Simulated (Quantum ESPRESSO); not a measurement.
Input and output of a self-consistent single point for LiF (P1, 2 atoms in the cell) (Quantum ESPRESSO).

Method: PBE, SSSP 1.1.2 efficiency (PBE) pseudopotentials (plane waves; Quantum ESPRESSO).

The change in words: atoms moved at random. Reference geometry:
```
LiF
1.0
    0.00000     2.01803     2.01803
    2.01803     0.00000     2.01803
    2.01803     2.01803     0.00000
Li F
1 1
Cartesian
  0.00000   0.00000   0.00000
  2.01803   2.01803   2.01803
```

Reference input (self-consistent single point, DFT, PBE, plane waves, SSSP 1.1.2 efficiency (PBE) pseudopotentials): ecutwfc = 40 Ry; ecutrho = 320 Ry; occupations = fixed; potentials = {Li: li_pbe_v1.4.uspp.F.UPF, F: f_pbe_v1.4.uspp.F.UPF}; K_POINTS = automatic 9 9 9 0 0 0; nbnd = 7; conv_thr = 1e-11 Ry; mixing_beta = 0.5. This run's input differs from it in these lines:

```diff
@@ -30,4 +30,4 @@
 ATOMIC_POSITIONS {crystal}
-Li    0.000000000    0.000000000    0.000000000
-F     0.500000000    0.500000000    0.500000000
+Li   -0.003130000    0.008241000   -0.005542000
+F     0.503130000    0.491759000    0.505542000
 K_POINTS {automatic}
```

The program printed (abridged):

```
     Self-consistent Calculation

     iteration #  1     ecut=    40.00 Ry     beta= 0.50

---- Real-time Memory Report at c_bands before calling an iterative solver
            66 MiB given to the printing process from OS
            30 MiB allocation reported by mallinfo(arena+hblkhd)
------------------

     Threshold (ethr) on eigenvalues was too large:
     Diagonalizing with lowered threshold

---- Real-time Memory Report at c_bands before calling an iterative solver
            75 MiB given to the printing process from OS
            39 MiB allocation reported by mallinfo(arena+hblkhd)
------------------

   [... lines left out ...]

---- Real-time Memory Report at c_bands before calling an iterative solver
            76 MiB given to the printing process from OS
            41 MiB allocation reported by mallinfo(arena+hblkhd)
------------------

     total energy              =     -63.36463148 Ry
     estimated scf accuracy    <          1.5E-11 Ry

     iteration # 12     ecut=    40.00 Ry     beta= 0.50

---- Real-time Memory Report at c_bands before calling an iterative solver
            76 MiB given to the printing process from OS
            41 MiB allocation reported by mallinfo(arena+hblkhd)
------------------
     End of self-consistent calculation

     highest occupied, lowest unoccupied level (ev):     0.8219    9.8303

!    total energy              =     -63.36463148 Ry
     estimated scf accuracy    <          6.3E-13 Ry

     convergence has been achieved in  12 iterations

     Forces acting on atoms (cartesian axes, Ry/au):

     atom    1 type  1   force =    -0.00065377    0.00213678   -0.00124389
     atom    2 type  2   force =     0.00065377   -0.00213678    0.00124389

     Total force =     0.003617     Total SCF correction =     0.000000

          total   stress  (Ry/bohr**3)                   (kbar)     P=       11.92
   0.00007640   0.00000038  -0.00000022           11.24        0.06       -0.03
   0.00000038   0.00008729   0.00000071            0.06       12.84        0.11
  -0.00000022   0.00000071   0.00007941           -0.03        0.11       11.68

   JOB DONE.
```

The run converged in 12 iterations. Against the reference run the free energy is nearly the same (within 1 meV/atom), the pressure hardly changes (1.12 to 1.19 GPa), the largest force goes from 0.000 to 0.066 eV/Å and the gap on the mesh moves little (9.012 to 9.008 eV).

The starting cell comes from a database of computed structures (which also holds hypothetical and non-ambient phases and stackings), without a prior relaxation at this level. Its lattice was rescaled by a random factor within 2.5 % of one. For this run, on top of that: atoms moved at random.
